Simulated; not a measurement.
**A computed series for Ag: response to strain**

Consider Ag in the fcc (Cu type) structure (space group Fm-3m, No. 225; a = 4.1483 Å; relaxed with 0.1 eV smearing). Axes: x, y, z lie along the cube axes.

Strains are applied to the cell and any free atomic positions relax; under biaxial strain the out-of-plane vector relaxes too.

Calculations: unnamed code, PBE, PAW, cutoff 420 eV, no spin-orbit coupling.

Notes on the quantities. energy relative to the base: free energy F.

| case | energy relative to the base | volume per atom |
|---|---|---|
| base | 0 meV/atom | 17.85 Å³ |
| biaxial strain +2.01 %, plane normal [001], relaxed out of plane | +2.7 meV/atom | 18.01 Å³ |
| biaxial strain +3.69 %, plane normal [110], relaxed out of plane | +20 meV/atom | ___ |
| isotropic strain +1.24 % | +6.6 meV/atom | 18.52 Å³ |
| uniaxial strain ε_xx = +0.99 % | ___ | 18.02 Å³ |
| uniaxial strain ε_yy = −0.86 % | +0.5 meV/atom | 17.69 Å³ |

Task: Fill in the withheld entries from the trend.

Result: 
- biaxial strain +3.69 %, plane normal [110], relaxed out of plane, volume per atom: 18.65 Å³
- uniaxial strain ε_xx = +0.99 %, energy relative to the base: +0.6 meV/atom

A biaxial case was relaxed in a doubled cell and then solved in the primitive one. Stability against distortions was not tested.
